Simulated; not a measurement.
Antifluorite Li2Te, treated with PBE+SOC (plane waves, PAW).

Numerical settings: plane-wave cutoff 520 eV, 10×10×10 k mesh, Fermi–Dirac smearing 0.01 eV, PAW data made under PBE.

Cell (measured lattice):

```
CELL_PARAMETERS angstrom
      0.00000     3.25840     3.25840
      3.25840     0.00000     3.25840
      3.25840     3.25840     0.00000
ATOMIC_POSITIONS crystal
  Li 0.25000 0.25000 0.25000
  Li 0.75000 0.75000 0.75000
  Te 0.00000 0.00000 0.00000
```

Q: What does this level give for the band gap and smallest direct gap on the k points sampled?

A: 
- band gap: 2.24 eV (indirect)
- smallest direct gap on the k points sampled: 2.88 eV

Note: cell and atoms aren't relaxed at this level.

Computed values are for the static lattice.

It cost around 40 core-seconds (rough) of CPU time.

The program is a first-principles code.
